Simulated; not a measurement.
Consider a (001) superlattice of 3 layers of AlN and 5 of VN (both in the rock salt type), in-plane lattice that of AlN; the cell holds Al3N8V5 (AlN held in this type, which need not be the stable form).

All values below come from PBE (plane waves to 420 eV, PAW). No spin–orbit coupling; the runs are not spin-polarised. Its k-point mesh 13×13×3, Fermi–Dirac width 0.05 eV.

Task: Predict its period.

Result: 
```
Property                                                                              Result
---------------------------------------------------------------------  ---------------------
period                                                                               16.70 Å
in-plane lattice vector                                                              2.878 Å
strain of bulk VN held on this lattice, in plane and along the normal  -1.12 %, then +0.61 %
```
